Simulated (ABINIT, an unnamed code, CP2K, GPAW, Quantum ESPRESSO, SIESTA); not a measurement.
## Zn2GeS3 (P3m1, 6 atoms in the cell) computed with different codes at matched settings

Self-consistent single point, at a second geometry (lattice scaled by 0.98). First geometry:

```xyz
6
Lattice="3.8580 0.0000 0.0000 -1.9290 3.3411 0.0000 0.0000 0.0000 10.5329" Properties=species:S:1:pos:R:3 pbc="T T T"
Zn     1.9290     1.1137     3.7027
Zn     0.0000     2.2274     6.8274
Ge     0.0000     0.0000    10.5327
S      0.0000     0.0000     2.9985
S      1.9290     1.1137     6.1561
S      0.0000     2.2274     9.2810
```

Shared settings, as the unnamed code writes them: kpoints.mp_grid.grid = 9 9 3; scf.occupations.method = fixed. Potentials and cutoffs stand in the table.

| code | model | ΔF from the first geometry (meV/atom) | pressure (GPa) | largest force (eV/Å) | gap on the mesh (eV) | cutoff |
|---|---|---|---|---|---|---|
| ABINIT | PBEsol, PAW (JTH v2.0 PBE PAW, files made for PBE) | -8.2 | 0.95 | 0.295 | 0.927 | 30 Ha |
| GPAW | PBEsol, GPAW PAW datasets PBEsol (made by gpaw-setup) | -7.8 | 1.02 | 0.291 | 0.918 | 800 eV |
| Quantum ESPRESSO | PBEsol, PSlibrary ultrasoft (PBE) pseudopotentials | -5.9 | 0.76 | 0.380 | 0.879 | 50 Ry |
| unnamed code | PBEsol, PAW files made with PBE | -8.0 | 0.96 | 0.279 | 0.927 | 30.9 Ry |
| SIESTA | GGA PBEsol, numerical atomic orbitals DZP, PseudoDojo PBEsol standard norm-conserving potentials (rewritten from UPF to PSML) | -11.7 | 0.90 | – | 0.980 | grid 300 Ry |
| CP2K | PBEsol, GPW, DZVP-MOLOPT-SR-GTH basis, GTH-PBE potentials (GTH_POTENTIALS) | -1.4 | 1.91 | 0.474 | 0.884 | grid 600 Ry |

For Quantum ESPRESSO (by 0.5 GPa) the energy change implies a higher mean pressure, against the two pressures, than for the other programs: a sign of finite-basis (Pulay) stress.

Size of the force on each atom (eV/Å): Sizes of forces hide their directions.

| code | Zn1 | Zn2 | Ge3 | S4 | S5 | S6 |
|---|---|---|---|---|---|---|
| ABINIT | 0.117 | 0.077 | 0.258 | 0.055 | 0.102 | 0.295 |
| GPAW | 0.122 | 0.082 | 0.274 | 0.094 | 0.115 | 0.291 |
| Quantum ESPRESSO | 0.123 | 0.080 | 0.339 | 0.055 | 0.107 | 0.380 |
| unnamed code | 0.115 | 0.075 | 0.247 | 0.059 | 0.101 | 0.279 |
| CP2K | 0.254 | 0.016 | 0.414 | 0.072 | 0.136 | 0.474 |

A dash marks a value that a program does not give, or that is left out as unsure.

Gaps are read on the mesh.

The spread over the programs that give each value: ΔF from the first geometry within 10.3 meV/atom; pressure within 1.15 GPa; largest force within 0.195 eV/Å; gap on the mesh within 0.101 eV.

SIESTA and CP2K use small atom-centred bases, whose incompleteness enters pressures, forces and empty levels differently from a plane-wave cutoff. The unnamed code's pressure is given at a fixed set of plane waves, as the other plane-wave codes print theirs; with its correction for the finite basis it is 1.01 GPa. In the force vectors, Quantum ESPRESSO (by 0.087) and CP2K (by 0.181) lie more than 0.08 eV/Å from the median of the plane-wave programs.

The starting cell comes from a database of computed structures (which also holds hypothetical and non-ambient phases and stackings), without a prior relaxation at this level. For this run, on top of that: lattice scaled by 0.98.

Left out of this page: FLEUR (with a known weakness of the program).

Keys are those of the unnamed code.
